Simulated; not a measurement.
A structure of TiAl (1 0 1) on monoclinic HfO2 (1 0 0) (film strained to the substrate, faces as cut) off equilibrium:

```
CELL_PARAMETERS angstrom
      5.35251    -0.00034    -0.00108
      0.00002     5.20978    -0.16476
      0.44288     0.92683    25.12549
ATOMIC_POSITIONS crystal
  Hf 0.29892 0.40387 0.17764
  Hf 0.98225 0.33346 0.06666
  Hf 0.48378 0.90164 0.06721
  Hf 0.79960 0.82342 0.17767
  O  0.47402 0.69349 0.13708
  O  0.79976 0.03894 0.10666
  O  0.29931 0.19506 0.10649
  O  0.97477 0.53825 0.13691
  O  0.53701 0.12011 0.21272
  O  0.71769 0.58975 0.03518
  O  0.21914 0.64750 0.03365
  O  0.03763 0.10518 0.21265
  Hf 0.12336 0.40024 0.38039
  Hf 0.80443 0.31910 0.26865
  Hf 0.30470 0.90261 0.26878
  Hf 0.62477 0.81514 0.38018
  O  0.30034 0.68826 0.33838
  O  0.62916 0.02918 0.31041
  O  0.12851 0.18908 0.31062
  O  0.80013 0.52887 0.33805
  O  0.36323 0.11481 0.41480
  O  0.56774 0.60511 0.23376
  O  0.06762 0.61879 0.23386
  O  0.85991 0.10051 0.41459
  Hf 0.93665 0.38746 0.58095
  Hf 0.62768 0.31115 0.47055
  Hf 0.12965 0.89776 0.47120
  Hf 0.44665 0.79606 0.58296
  O  0.11733 0.70463 0.54241
  O  0.44951 0.03202 0.51367
  O  0.96133 0.19747 0.50956
  O  0.63244 0.53232 0.54093
  O  0.24313 0.47141 0.62944
  O  0.39127 0.59943 0.43653
  O  0.89057 0.61576 0.43544
  O  0.71371 0.07638 0.60427
  Ti 0.49750 0.53264 0.69122
  Ti 0.00049 0.55589 0.69368
  Al 0.24808 0.01856 0.69582
  Al 0.74747 0.02538 0.67753
  Ti 0.48495 0.22304 0.78296
  Ti 0.98262 0.22191 0.78158
  Al 0.23763 0.71915 0.78301
  Al 0.73280 0.72591 0.78174
  Ti 0.47554 0.89588 0.87551
  Ti 0.97551 0.90524 0.87188
  Al 0.22463 0.41002 0.87614
  Al 0.72687 0.40995 0.87677
  Ti 0.46985 0.56070 0.97355
  Ti 0.96941 0.63726 0.96859
  Al 0.21221 0.11105 0.96334
  Al 0.71956 0.09837 0.96371
```

Calculation: PBE (plane waves to 420 eV, PAW). Scalar-relativistic, without spin–orbit coupling; the runs are not spin-polarised. Its k-point mesh 5×5×1, Fermi–Dirac width 0.05 eV.

Task: What forces act on the atoms (eV/Å, in the order given), and what is the pressure?

Result: 
```json
[
 {"atom": "Hf1", "Fx": "-0.009", "Fy": "0.029", "Fz": "0.106"},
 {"atom": "Hf2", "Fx": "0.033", "Fy": "-0.083", "Fz": "0.309"},
 {"atom": "Hf3", "Fx": "0.032", "Fy": "0.100", "Fz": "0.297"},
 {"atom": "Hf4", "Fx": "-0.034", "Fy": "-0.007", "Fz": "0.111"},
 {"atom": "O5", "Fx": "0.014", "Fy": "0.067", "Fz": "-0.125"},
 {"atom": "O6", "Fx": "-0.006", "Fy": "0.056", "Fz": "-0.112"},
 {"atom": "O7", "Fx": "0.005", "Fy": "-0.079", "Fz": "-0.112"},
 {"atom": "O8", "Fx": "0.011", "Fy": "-0.079", "Fz": "-0.117"},
 {"atom": "O9", "Fx": "-0.003", "Fy": "0.009", "Fz": "-0.024"},
 {"atom": "O10", "Fx": "-0.030", "Fy": "0.018", "Fz": "-0.027"},
 {"atom": "O11", "Fx": "-0.036", "Fy": "0.008", "Fz": "-0.026"},
 {"atom": "O12", "Fx": "-0.012", "Fy": "-0.002", "Fz": "-0.025"},
 {"atom": "Hf13", "Fx": "0.025", "Fy": "-0.014", "Fz": "-0.112"},
 {"atom": "Hf14", "Fx": "0.009", "Fy": "-0.005", "Fz": "-0.042"},
 {"atom": "Hf15", "Fx": "0.002", "Fy": "-0.008", "Fz": "-0.029"},
 {"atom": "Hf16", "Fx": "-0.022", "Fy": "0.007", "Fz": "-0.113"},
 {"atom": "O17", "Fx": "-0.007", "Fy": "-0.019", "Fz": "0.036"},
 {"atom": "O18", "Fx": "-0.006", "Fy": "-0.008", "Fz": "0.023"},
 {"atom": "O19", "Fx": "-0.003", "Fy": "0.018", "Fz": "0.027"},
 {"atom": "O20", "Fx": "0.002", "Fy": "0.018", "Fz": "0.028"},
 {"atom": "O21", "Fx": "0.003", "Fy": "-0.018", "Fz": "0.071"},
 {"atom": "O22", "Fx": "0.007", "Fy": "0.005", "Fz": "-0.023"},
 {"atom": "O23", "Fx": "0.010", "Fy": "-0.008", "Fz": "-0.021"},
 {"atom": "O24", "Fx": "-0.010", "Fy": "0.014", "Fz": "0.038"},
 {"atom": "Hf25", "Fx": "-0.037", "Fy": "-0.038", "Fz": "-0.211"},
 {"atom": "Hf26", "Fx": "0.005", "Fy": "-0.047", "Fz": "-0.195"},
 {"atom": "Hf27", "Fx": "0.019", "Fy": "0.042", "Fz": "-0.169"},
 {"atom": "Hf28", "Fx": "-0.019", "Fy": "0.020", "Fz": "-0.176"},
 {"atom": "O29", "Fx": "0.052", "Fy": "-0.073", "Fz": "0.150"},
 {"atom": "O30", "Fx": "-0.004", "Fy": "-0.051", "Fz": "0.137"},
 {"atom": "O31", "Fx": "-0.022", "Fy": "0.065", "Fz": "0.115"},
 {"atom": "O32", "Fx": "-0.066", "Fy": "0.118", "Fz": "0.116"},
 {"atom": "O33", "Fx": "0.007", "Fy": "-0.032", "Fz": "0.064"},
 {"atom": "O34", "Fx": "-0.017", "Fy": "0.016", "Fz": "0.054"},
 {"atom": "O35", "Fx": "0.007", "Fy": "0.029", "Fz": "0.064"},
 {"atom": "O36", "Fx": "0.022", "Fy": "-0.009", "Fz": "0.042"},
 {"atom": "Ti37", "Fx": "0.033", "Fy": "-0.039", "Fz": "0.033"},
 {"atom": "Ti38", "Fx": "0.002", "Fy": "-0.012", "Fz": "-0.010"},
 {"atom": "Al39", "Fx": "0.032", "Fy": "0.104", "Fz": "-0.047"},
 {"atom": "Al40", "Fx": "-0.026", "Fy": "-0.019", "Fz": "-0.006"},
 {"atom": "Ti41", "Fx": "-0.005", "Fy": "0.004", "Fz": "0.017"},
 {"atom": "Ti42", "Fx": "0.006", "Fy": "-0.022", "Fz": "0.003"},
 {"atom": "Al43", "Fx": "0.003", "Fy": "-0.034", "Fz": "0.045"},
 {"atom": "Al44", "Fx": "-0.005", "Fy": "-0.002", "Fz": "0.000"},
 {"atom": "Ti45", "Fx": "0.007", "Fy": "-0.011", "Fz": "-0.004"},
 {"atom": "Ti46", "Fx": "0.000", "Fy": "0.002", "Fz": "0.011"},
 {"atom": "Al47", "Fx": "0.006", "Fy": "0.000", "Fz": "0.010"},
 {"atom": "Al48", "Fx": "-0.004", "Fy": "-0.003", "Fz": "0.008"},
 {"atom": "Ti49", "Fx": "0.019", "Fy": "-0.059", "Fz": "-0.052"},
 {"atom": "Ti50", "Fx": "-0.004", "Fy": "0.035", "Fz": "-0.038"},
 {"atom": "Al51", "Fx": "0.006", "Fy": "-0.002", "Fz": "-0.053"},
 {"atom": "Al52", "Fx": "0.006", "Fy": "-0.003", "Fz": "-0.043"}
]
```

Pressure: 0.40 GPa.
